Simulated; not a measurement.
A structure of (Au,Pt) alloy cell Au9Pt (face-centred cubic start) off equilibrium:

```yaml
crystal:
  lattice:
    - [-4.14823, 2.07404, -6.22263]
    - [4.14848, 6.22248, 2.07416]
    - [4.14833, 2.07430, -6.22261]
  atoms:
    - { symbol: Au, position: [0.80212, 0.19558, 0.60227] }
    - { symbol: Au, position: [0.74965, 0.50264, 0.75139] }
    - { symbol: Pt, position: [0.70448, 0.80297, 0.89658] }
    - { symbol: Au, position: [0.49689, 0.00079, 0.50047] }
    - { symbol: Au, position: [0.44729, 0.29824, 0.64910] }
    - { symbol: Au, position: [0.40271, 0.60177, 0.80090] }
    - { symbol: Au, position: [0.35311, 0.89921, 0.94953] }
    - { symbol: Pt, position: [0.14552, 0.09703, 0.55342] }
    - { symbol: Au, position: [0.10035, 0.39736, 0.69861] }
    - { symbol: Au, position: [0.04788, 0.70442, 0.84773] }
    - { symbol: Au, position: [0.94997, 0.29987, 0.15001] }
    - { symbol: Au, position: [0.90003, 0.60012, 0.29999] }
    - { symbol: Au, position: [0.85134, 0.90083, 0.45485] }
    - { symbol: Au, position: [0.65031, 0.09733, 0.04877] }
    - { symbol: Au, position: [0.59696, 0.40092, 0.20038] }
    - { symbol: Au, position: [0.55114, 0.70086, 0.34606] }
    - { symbol: Au, position: [0.29886, 0.19914, 0.10394] }
    - { symbol: Au, position: [0.25304, 0.49908, 0.24962] }
    - { symbol: Au, position: [0.19969, 0.80267, 0.40123] }
    - { symbol: Au, position: [0.99866, 0.99917, 0.99515] }
```

Computed with PBE (plane waves to 420 eV, PAW). No spin–orbit coupling. Its k-point mesh 6×6×6, Fermi–Dirac width 0.05 eV.

Problem. What forces act on the atoms (eV/Å, in the order given), and what is the pressure?

Solution. 
```
atom      Fx      Fy      Fz
----  ------  ------  ------
Au1    0.065   0.143   0.122
Au2   -0.060  -0.190   0.023
Pt3    0.067  -0.057   0.004
Au4   -0.050   0.026   0.058
Au5    0.004   0.033  -0.126
Au6   -0.004  -0.033   0.126
Au7    0.050  -0.026  -0.058
Pt8   -0.067   0.057  -0.004
Au9    0.060   0.190  -0.023
Au10  -0.065  -0.143  -0.122
Au11   0.001   0.020   0.117
Au12  -0.001  -0.020  -0.117
Au13  -0.059  -0.059   0.203
Au14   0.062   0.067   0.001
Au15  -0.079  -0.059  -0.059
Au16   0.045   0.123  -0.081
Au17  -0.045  -0.123   0.081
Au18   0.079   0.059   0.059
Au19  -0.062  -0.067  -0.001
Au20   0.059   0.059  -0.203
```

Pressure: -1.12 GPa.
